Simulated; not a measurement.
The parent structure is MoTe$_{2}$ in the 2H-MoS2 type structure (space group P6_3/mmc, No. 194; a = 3.4966 Å, c = 13.6958 Å; layered, stacked along the Cartesian z axis).

The other end (x = 1) is MoS2 (space group P6_3/mmc, No. 194; layered, stacked along the Cartesian z axis): 17.31 Å³/atom, gap 0.78 eV.

All numbers come from PBE-D3(BJ)/PAW, no SOC.

S replaces a fraction x of Te; each row is one arrangement (x, atoms in the cell, starting space group or random), fully relaxed.

One change was made to it. Results:

| quantity | base | after |
|---|---|---|
| mean first-shell distances | – | Te–Mo 2.700 Å (end compound 2.716 Å), S–Mo 2.412 Å (end compound 2.400 Å) |
| band gap | 0.60 eV | 0.15 eV |
| mixing energy | – | +53 meV/atom |

Question: Which change produced these results?
A) x(S) = 0.125, 12 atoms, P3m1
B) x(S) = 0.5, 12 atoms, Pm
C) x(S) = 0.75, 12 atoms, P-3m1

Answer: C, x(S) = 0.75, 12 atoms, P-3m1. For comparison, the band gap in the other runs: x(S) = 0.125, 12 atoms, P3m1 gives zero; x(S) = 0.5, 12 atoms, Pm gives 0.37 eV.

Each cell is one ordered arrangement of few atoms, which overstates ordering effects compared with a random alloy. Spin-orbit coupling, missing from the scalar runs, can matter with Te. No phonon test of stability was made. The final runs are not spin-polarised. The program warned that a D3 coordination switch lies within reach, so dispersion energies are less smooth here. A zero or small gap of Mo2TeS3 and Mo4Te7S can be the functional's error rather than a property of the material.
